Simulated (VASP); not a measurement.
**ZrN: energy against volume**

ZrN (rock salt, Fm-3m, 11.807 Å³/atom and stress up to 0.07 GPa in the relaxed cell, cube axes along x, y and z) under an equal strain ε along all three axes. PBEsol in VASP (plane waves, PAW), 600 eV, 16×16×16 Γ-centred mesh, Methfessel-Paxton smearing 0.10 eV; ions are relaxed, or left where forces stay under 0.02 eV/Å, within the symmetry of each cell.

Here V stands for volume and E for E less E0.

| volume (Å³/atom) | E less E0 (meV/atom) | pressure (GPa) |
|---|---|---|
| 10.7755 | ? | ? |
| 11.1122 | 39.06 | 18.51 |
| 11.2832 | 21.78 | 13.38 |
| 11.4559 | 9.67 | 8.59 |
| 11.6304 | 2.49 | 4.11 |
| 11.8066 | 0.00 | -0.07 |
| 11.9846 | 1.98 | -3.97 |
| 12.1643 | 8.21 | -7.59 |
| 12.3459 | 18.46 | -10.97 |
| 12.5292 | 32.58 | -14.11 |

Question: Fit E against V with the third-order Birch-Murnaghan form, a cubic in V^(-2/3), and predict the withheld value at V = 10.7755.

Answer: With u = V^(-2/3) - 0.193, the rows have u = 0.007817, 0.005783, 0.003780, 0.001807, -0.000136, -0.002051, -0.003936, -0.005795, -0.007625. Least squares gives E = 0.029 + 277.30·u + 599682·u² + 460850·u³. Residuals (row less fit): -0.001, 0.003, -0.001, -0.001, -0.002, 0.001, 0.010, -0.011, 0.004; standard error 0.007 (degrees of freedom: 5). Its minimum lies at u = -0.000231, so V0 = (0.192769)^(-3/2) = 11.82. There d²E/du² = 1199000 and d³E/du³ = 2765000, so B0 = (4/9) × 11.82^(-7/3) × 1199000 × 0.160218 = 268 GPa (the last factor turns the table's units into GPa), and B0' = 4 + (2/3) × 0.192769 × (2765000)/1199000 = 4.3. B0' rests on the cubic coefficient alone and has a standard error well under 0.1 from these residuals. At the withheld row, u = 0.011979, so E = 0.029 + 277.30 × 0.011979 + 599682 × 0.011979² + 460850 × 0.011979³ = 90.195 meV/atom. The calculation gives 90.19 meV/atom, 0.005 meV/atom below the prediction (0.0 % of the range of E in the table). The row lies outside the fitted rows, so this is an extrapolation. From the scatter of the fitted rows alone, a prediction at this place has a standard error of 0.034 meV/atom, so the miss is 0.1 times that.

In a metal these values are sensitive to mesh and smearing; energies are taken to zero smearing, stresses follow the free energy. The runs aren't spin-polarised. Other structures, which can take over under pressure, weren't tried. The same form fitted to the pressure column gives B0' = 4.3; series where the two differ by over 0.4 aren't shown. For ZrN: the electron count is odd and the run is not spin-polarised, which forces a metal. Rows are the converged runs of the series near zero and its far end, less any whose ions stayed unrelaxed beside relaxed ones; series whose fitted rows scatter by over a few per cent of the range, as at a crossing or softening among them, aren't shown in this form.
